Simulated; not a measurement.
# AgCl: response to strain

The parent structure is AgCl in the rock salt structure (space group Fm-3m, No. 225).

```yaml
crystal:
  lattice:
    - [0.00000, 2.72373, 2.72373]
    - [2.72373, 0.00000, 2.72373]
    - [2.72373, 2.72373, 0.00000]
  atoms:
    - { symbol: Cl, position: [0.00000, 0.00000, 0.00000] }
    - { symbol: Ag, position: [0.50000, 0.50000, 0.50000] }
```

Cartesian axes are those of the cell as printed.

Strains are applied to the cell and any free atomic positions relax; under biaxial strain the out-of-plane vector relaxes too; under stress the whole cell relaxes.

Level of theory: PBEsol/PAW, no SOC.

Notes on the quantities. energy relative to the base: free energy F.

```tsv
change	energy relative to the base	volume per atom	band gap	space group
base	0 meV/atom	20.21 Å³	0.72 eV	Fm-3m (No. 225)
biaxial strain +1.49 %, plane normal [001], relaxed out of plane	+1.7 meV/atom	(withheld)	0.63 eV	I4/mmm (No. 139)
biaxial strain −1.37 %, plane normal [111], relaxed out of plane	+0.6 meV/atom	20.11 Å³	0.68 eV	R-3m (No. 166)
isotropic strain +3.21 %	+29 meV/atom	22.22 Å³	0.75 eV	Fm-3m (No. 225)
uniaxial stress, 1 GPa tension along x	+1.8 meV/atom	20.38 Å³	0.61 eV	I4/mmm (No. 139)
tensor shear ε_xz = +1.95 %	(withheld)	20.20 Å³	0.68 eV	Immm (No. 71)
tensor shear ε_yz = −1.31 %	+0.2 meV/atom	20.20 Å³	0.70 eV	Immm (No. 71)
uniaxial stress, 5 GPa compression along z	+23 meV/atom	20.26 Å³	0.52 eV	I4/mmm (No. 139)
uniaxial stress, 1 GPa compression along x	+1.3 meV/atom	20.13 Å³	0.63 eV	I4/mmm (No. 139)
uniaxial stress, 0.5 GPa compression along x	+0.3 meV/atom	20.16 Å³	0.67 eV	I4/mmm (No. 139)
```

### Question
Complete the table.

### Answer

- biaxial strain +1.49 %, plane normal [001], relaxed out of plane, volume per atom: 20.46 Å³
- tensor shear ε_xz = +1.95 %, energy relative to the base: +0.5 meV/atom

Beyond what the load breaks, stability against distortions was not tested.
